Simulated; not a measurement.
A periodic model of liquid or glassy (it is in mid-quench) selenium (Se$_{64}$): The frame is taken from the quench, at a set temperature of 580 K (mean kinetic temperature of the ramp that ends there 641 K), run with the CHGNet potential and a short-range wall. The volume is set by the preparation, not predicted. It is a model cell: composition and starting density were chosen by hand, and all elements were melted together. Levels lie close to the Fermi energy in this frame, and no moments were tried. The stretch lasted under a few ps.

```
Se
1.0
   12.37271     0.00000     0.00000
    0.00000    12.37271     0.00000
    0.00000     0.00000    12.37271
Se
64
Direct
  0.87987   0.76136   0.44471
  0.90350   0.80600   0.88889
  0.31952   0.09832   0.83286
  0.38166   0.32601   0.73321
  0.74409   0.17077   0.49992
  0.73672   0.52413   0.96984
  0.12293   0.37376   0.08163
  0.52914   0.83222   0.22375
  0.35729   0.60608   0.65064
  0.22946   0.77201   0.75462
  0.18464   0.26347   0.38686
  0.73103   0.20056   0.92420
  0.43685   0.89347   0.49198
  0.71329   0.44530   0.53173
  0.72857   0.51990   0.70466
  0.72721   0.84301   0.95197
  0.16263   0.46091   0.55924
  0.26082   0.17030   0.53351
  0.71682   0.30337   0.66801
  0.90043   0.14650   0.67885
  0.90976   0.40150   0.28768
  0.68019   0.99138   0.35175
  0.64612   0.94246   0.55286
  0.64673   0.05893   0.06026
  0.85137   0.05266   0.39188
  0.55192   0.30669   0.19837
  0.48373   0.36799   0.56261
  0.57948   0.76124   0.64387
  0.54795   0.00632   0.79047
  0.75431   0.68016   0.07579
  0.98176   0.22453   0.53439
  0.53865   0.12957   0.65102
  0.78333   0.26647   0.25868
  0.98334   0.86135   0.09230
  0.30063   0.98985   0.41486
  0.94410   0.60509   0.52763
  0.39643   0.98015   0.19432
  0.75511   0.63693   0.38399
  0.03608   0.60200   0.18503
  0.24313   0.08233   0.99196
  0.92063   0.45357   0.00580
  0.38107   0.76790   0.14121
  0.77165   0.70216   0.69081
  0.99684   0.51579   0.84427
  0.42482   0.34993   0.96052
  0.16304   0.65322   0.47458
  0.11773   0.77226   0.21036
  0.13802   0.55834   0.02019
  0.95303   0.89384   0.65347
  0.08324   0.35660   0.88968
  0.53819   0.41362   0.81784
  0.16302   0.80765   0.58364
  0.73774   0.03930   0.83320
  0.98442   0.97599   0.81565
  0.44706   0.49279   0.09554
  0.33788   0.49729   0.47474
  0.32413   0.60161   0.91475
  0.25907   0.12590   0.26846
  0.16665   0.91754   0.96177
  0.41337   0.40454   0.27136
  0.81902   0.87780   0.17066
  0.84095   0.05905   0.07834
  0.23042   0.51319   0.76761
  0.67680   0.44056   0.26472
```

These are PBE-D3(BJ), scalar-relativistic without spin-orbit coupling, PAW (unnamed code default set, large-core Se) (plane waves to 420 eV) values and carry that method's errors. Sampling: one k-point at (1/4, 1/4, 1/4); Fermi-Dirac width 0.05 eV; no spin polarisation. One k-point is coarse where levels lie close to the Fermi energy, as here: forces can move by some tenths of an eV/Å on a denser mesh.

Question: What static pressure (without the ions' kinetic part) does the frame have on this sampling and cutoff?

Answer: 1.91 GPa

Question: Predict the force on each atom.

Answer: 
```json
[
 {"atom": "Se1", "Fx": "0.20", "Fy": "0.49", "Fz": "-0.30"},
 {"atom": "Se2", "Fx": "-0.21", "Fy": "-0.65", "Fz": "0.22"},
 {"atom": "Se3", "Fx": "0.95", "Fy": "0.57", "Fz": "-1.70"},
 {"atom": "Se4", "Fx": "0.90", "Fy": "-0.36", "Fz": "-0.49"},
 {"atom": "Se5", "Fx": "-0.29", "Fy": "0.63", "Fz": "0.27"},
 {"atom": "Se6", "Fx": "0.29", "Fy": "-0.42", "Fz": "0.06"},
 {"atom": "Se7", "Fx": "0.94", "Fy": "0.09", "Fz": "0.23"},
 {"atom": "Se8", "Fx": "1.34", "Fy": "0.57", "Fz": "0.59"},
 {"atom": "Se9", "Fx": "0.31", "Fy": "1.05", "Fz": "0.44"},
 {"atom": "Se10", "Fx": "0.32", "Fy": "0.03", "Fz": "0.16"},
 {"atom": "Se11", "Fx": "0.37", "Fy": "0.04", "Fz": "0.27"},
 {"atom": "Se12", "Fx": "-0.21", "Fy": "0.41", "Fz": "0.69"},
 {"atom": "Se13", "Fx": "0.50", "Fy": "-0.87", "Fz": "0.46"},
 {"atom": "Se14", "Fx": "0.59", "Fy": "0.06", "Fz": "-1.13"},
 {"atom": "Se15", "Fx": "0.28", "Fy": "0.37", "Fz": "1.11"},
 {"atom": "Se16", "Fx": "0.01", "Fy": "-0.57", "Fz": "-0.19"},
 {"atom": "Se17", "Fx": "-0.43", "Fy": "-1.30", "Fz": "-0.66"},
 {"atom": "Se18", "Fx": "-0.27", "Fy": "-0.07", "Fz": "0.65"},
 {"atom": "Se19", "Fx": "-0.52", "Fy": "-0.78", "Fz": "0.03"},
 {"atom": "Se20", "Fx": "-0.06", "Fy": "0.01", "Fz": "0.20"},
 {"atom": "Se21", "Fx": "1.31", "Fy": "0.08", "Fz": "0.12"},
 {"atom": "Se22", "Fx": "-0.78", "Fy": "-0.40", "Fz": "0.22"},
 {"atom": "Se23", "Fx": "-0.15", "Fy": "-0.41", "Fz": "0.01"},
 {"atom": "Se24", "Fx": "-0.17", "Fy": "0.70", "Fz": "0.99"},
 {"atom": "Se25", "Fx": "1.27", "Fy": "-0.13", "Fz": "-0.45"},
 {"atom": "Se26", "Fx": "0.81", "Fy": "-1.18", "Fz": "0.45"},
 {"atom": "Se27", "Fx": "-0.26", "Fy": "0.22", "Fz": "-0.23"},
 {"atom": "Se28", "Fx": "0.84", "Fy": "0.51", "Fz": "-0.30"},
 {"atom": "Se29", "Fx": "-0.45", "Fy": "0.15", "Fz": "0.54"},
 {"atom": "Se30", "Fx": "-0.61", "Fy": "0.14", "Fz": "-0.01"},
 {"atom": "Se31", "Fx": "0.27", "Fy": "0.32", "Fz": "-0.45"},
 {"atom": "Se32", "Fx": "-0.60", "Fy": "-0.07", "Fz": "-0.19"},
 {"atom": "Se33", "Fx": "-0.26", "Fy": "0.61", "Fz": "0.29"},
 {"atom": "Se34", "Fx": "1.92", "Fy": "0.61", "Fz": "-0.40"},
 {"atom": "Se35", "Fx": "-0.26", "Fy": "0.62", "Fz": "0.34"},
 {"atom": "Se36", "Fx": "0.82", "Fy": "-0.10", "Fz": "0.00"},
 {"atom": "Se37", "Fx": "0.18", "Fy": "-0.37", "Fz": "-0.38"},
 {"atom": "Se38", "Fx": "-1.04", "Fy": "-0.04", "Fz": "-0.33"},
 {"atom": "Se39", "Fx": "0.02", "Fy": "0.32", "Fz": "0.67"},
 {"atom": "Se40", "Fx": "-0.57", "Fy": "0.27", "Fz": "1.50"},
 {"atom": "Se41", "Fx": "-3.36", "Fy": "-0.17", "Fz": "0.69"},
 {"atom": "Se42", "Fx": "-1.28", "Fy": "-0.58", "Fz": "-0.74"},
 {"atom": "Se43", "Fx": "-0.85", "Fy": "0.46", "Fz": "-0.34"},
 {"atom": "Se44", "Fx": "-0.62", "Fy": "0.43", "Fz": "-1.76"},
 {"atom": "Se45", "Fx": "-0.41", "Fy": "-0.64", "Fz": "0.84"},
 {"atom": "Se46", "Fx": "-0.68", "Fy": "-0.20", "Fz": "-0.03"},
 {"atom": "Se47", "Fx": "-0.08", "Fy": "-0.17", "Fz": "0.38"},
 {"atom": "Se48", "Fx": "1.58", "Fy": "0.99", "Fz": "2.17"},
 {"atom": "Se49", "Fx": "-0.15", "Fy": "0.30", "Fz": "-1.05"},
 {"atom": "Se50", "Fx": "1.02", "Fy": "-2.10", "Fz": "-1.80"},
 {"atom": "Se51", "Fx": "-0.50", "Fy": "0.00", "Fz": "-0.01"},
 {"atom": "Se52", "Fx": "-0.13", "Fy": "1.18", "Fz": "-0.12"},
 {"atom": "Se53", "Fx": "0.45", "Fy": "-0.83", "Fz": "-1.59"},
 {"atom": "Se54", "Fx": "0.04", "Fy": "0.41", "Fz": "0.28"},
 {"atom": "Se55", "Fx": "-0.65", "Fy": "1.22", "Fz": "-0.23"},
 {"atom": "Se56", "Fx": "0.58", "Fy": "-0.57", "Fz": "0.44"},
 {"atom": "Se57", "Fx": "0.04", "Fy": "0.26", "Fz": "-0.02"},
 {"atom": "Se58", "Fx": "-0.50", "Fy": "0.39", "Fz": "-1.29"},
 {"atom": "Se59", "Fx": "0.00", "Fy": "-0.89", "Fz": "0.07"},
 {"atom": "Se60", "Fx": "-1.29", "Fy": "0.53", "Fz": "-0.48"},
 {"atom": "Se61", "Fx": "-0.85", "Fy": "0.81", "Fz": "1.56"},
 {"atom": "Se62", "Fx": "-0.59", "Fy": "-0.47", "Fz": "0.46"},
 {"atom": "Se63", "Fx": "0.35", "Fy": "-0.32", "Fz": "-0.32"},
 {"atom": "Se64", "Fx": "0.56", "Fy": "-1.22", "Fz": "-0.39"}
]
```
(forces in eV/Å)
